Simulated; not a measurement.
Consider the strain energy of BaTiO3, cell A over cell B. The value is E(A) − E(B), in meV per atom.

A: BaTiO3 (P4mm), 5 atoms in the cell, strained: lattice held at the given values; spin state with PBE: run without spin, k-point mesh 8×8×7 on the run's own vectors.
```
CELL_PARAMETERS angstrom
      3.91057     0.00000     0.00000
      0.00000     3.91057     0.00000
      0.00000     0.00000     4.19485
ATOMIC_POSITIONS crystal
  Ba 0.50000 0.50000 0.59004
  Ti 0.00000 0.00000 0.10819
  O  0.00000 0.50000 0.05961
  O  0.50000 0.00000 0.05961
  O  0.00000 0.00000 0.54253
```

B: BaTiO3 (P4mm), 5 atoms in the cell, strained: lattice held at the given values; spin state with PBE: run without spin, k-point mesh 8×8×7 on the run's own vectors.
```yaml
crystal:
  lattice:
    - [3.99038, 0.00000, 0.00000]
    - [0.00000, 3.99038, 0.00000]
    - [0.00000, 0.00000, 4.10266]
  atoms:
    - { symbol: Ba, position: [0.50000, 0.50000, 0.58522] }
    - { symbol: Ti, position: [0.00000, 0.00000, 0.10212] }
    - { symbol: O, position: [0.00000, 0.50000, 0.06239] }
    - { symbol: O, position: [0.50000, 0.00000, 0.06239] }
    - { symbol: O, position: [0.00000, 0.00000, 0.54786] }
```

Computed with an electronic-structure code (plane waves, PAW), its PAW set soft_1, cutoff 420 eV, 500 eV for r2SCAN. The structures are at rest with PBE, within the held lattices; other levels are single points on them. HSE06 runs on coarser k-point meshes, mended by the PBE difference between the two meshes. Neutral cells; Fermi-Dirac smearing of at most 0.05 eV in the solids, energies taken to zero width. The lattices are those relaxed with PBE or held as stated, so at other levels the solids can be strained, which adds to the spread. A dispersion term (D3(BJ), or D4 for r2SCAN) was computed beside these levels and is taken off wherever the name lacks it. No zero-point or thermal terms. The structures are the rest points that the relaxations reached, not proven lowest. The runs are scalar-relativistic, without spin-orbit coupling.

Levels: PBE, LDA, PBEsol, RPBE, r2SCAN, HSE06.

Which lies lower at each level?

BaTiO3 (P4mm) (B): PBE (10), RPBE (17), r2SCAN (5); BaTiO3 (P4mm) (A): LDA (-9); too close to call: PBEsol (0), HSE06 (0) (values in meV/atom; within 2 meV/atom of zero counts as too close to call). The levels shown span 26 meV/atom, from LDA (-9) to RPBE (17). They disagree on the sign.

The program is a quantum-chemistry and plane-wave code.
